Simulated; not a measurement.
Adsorption energy and surface dipole of F on monolayer 1H MoS2, one in a 3x3 cell, started at the site 'top S', worked from the runs' numbers; total energies count from the potentials' own zero.

Host crystal: monolayer 1H MoS2, with a band gap (PBE, scalar-relativistic without spin-orbit coupling).

All values below come from PBE (plane waves to 420 eV, PAW).

Slab: 28 atoms; k 2x2x1, smearing 0.01 eV, dipole-corrected; 1 atoms held, the rest relaxed; held to the part of the start's symmetry that mesh and held atoms allow; spin-polarised, ending with about 1.0 μB a cell; orders that need a larger cell were not tried, no spin-orbit, no U, no dispersion correction. At the end it is bonded to S. In PBE it is, or lies within 0.03 eV of, the lowest of the starts that converged.

```tsv
quantity	value
slab with the adsorbate	-61671.387 eV
clean slab, same cell and mesh	-60865.332 eV
reference, ½ F2(g)	-805.593 eV
area of the cell	79.05 Å²
change of the step from the bottom to the top vacuum level	0.585 eV
```

Problem. What is the adsorption energy against this reference?

Solution. E(slab + adsorbate) − E(slab) − E(reference) = -0.46 eV, so in this state the adsorbate is more stable than in the reference, at a coverage of 1.27 a nm².

Problem. What dipole does adsorption add to the slab along the outward normal (Helmholtz relation, ε₀ = 0.005526 e/(V·Å))?

Solution. p = −ε₀·A·ΔV = -0.256 e·Å = -1.23 D; its negative end points to the vacuum, which raises the vacuum level.
